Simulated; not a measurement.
# B_Al in fcc Al

Method: PBE, PAW (plane waves to 420 eV). Cell and caveats: 108-site cell; 4×4×4 shifted k-points; start: the Al site; energies good to tenths of an eV; the relaxation kept the symmetry of the starting site.

Neighbours after relaxation, in Å: of the B atom: Al 2.77, Al 2.77, Al 2.77, Al 2.77, Al 2.77, Al 2.77, Al 2.77, Al 2.77 (the shell may go on).

Formation energies E_f are those of the neutral cell. Chemical conditions: host crystal and elements as references (Δμ(Al) = 0.00 eV, Δμ(B) = 0.00 eV; B taken from its element, since no compound that bounds it was computed at this level; only phases computed here count, gases as isolated molecules at 0 K). Reference phases: Al: fcc Al, B: alpha boron.

```
charge         moment (μB)  point group  largest move off a lattice site (Å)  E_f, host crystal and elements as references (eV)
------  ------------------  -----------  -----------------------------------  -------------------------------------------------
0       not spin-polarised           Oh                                 0.09                                               2.41
```

Point groups are those of the whole cell at tolerances of 0.03 and 0.1 Å ("near" where only the looser one holds); none is given for unsettled states.

All states together cost around 3 core-minutes (rough).
